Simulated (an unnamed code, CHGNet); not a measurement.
For tetragonal perovskite PbTiO3, the machine-learned potential CHGNet-r²SCAN (trained on r²SCAN data) gives:

* **lattice parameter a**: 3.889 Å
* **lattice parameter c**: 4.252 Å
* **elastic constant C11**: 168 GPa
* **elastic constant C44**: 40.5 GPa
* **Voigt–Reuss–Hill shear modulus**: 35.4 GPa

Problem. What does HSE06 (PAW; the unnamed code) give for the same quantities?

Solution. 
- lattice constant a: 3.808 Å (drops by 2.1 %)
- lattice parameter c: 4.684 Å (grows by 10 %)
- elastic constant C11: 196 GPa (goes up by 17 %)
- elastic constant C44: 43.0 GPa (rises by 6.2 %)
- Voigt–Reuss–Hill shear modulus: 44.7 GPa (goes up by 26 %)

For comparison: lattice constant a 3.88 Å (measured, 0 K, extrapolated to 0 K; as tabulated in Zhang et al. (2017), arXiv:1702.04817); lattice parameter c 4.155 Å (measured, 0 K, extrapolated to 0 K; as tabulated in Zhang et al. (2017), arXiv:1702.04817); elastic constant C11 237 GPa (measured, room temperature, not corrected to a static lattice; as tabulated in arXiv:0803.1729); elastic constant C44 69 GPa (measured, room temperature, no zero-point or thermal correction; as tabulated in arXiv:0803.1729).

Changes are worked out from the printed values.

Unless a cell is named, each level is at its own relaxed cell (CHGNet-r²SCAN 12.86, HSE06 13.58 Å³/atom).

Levels without +SOC leave out spin–orbit coupling, which shifts energies and cells of such heavy elements.

Caveats: HSE06 stretches the tetragonal cell far too much along c (4.684 Å against 4.155 Å measured), and CHGNet-r²SCAN lies much closer (4.252 Å). The elastic constants therefore belong to cells of quite different shape. The unnamed code's density-functional and Hartree–Fock values are scalar-relativistic unless marked +SOC, with PAW data made under PBE.
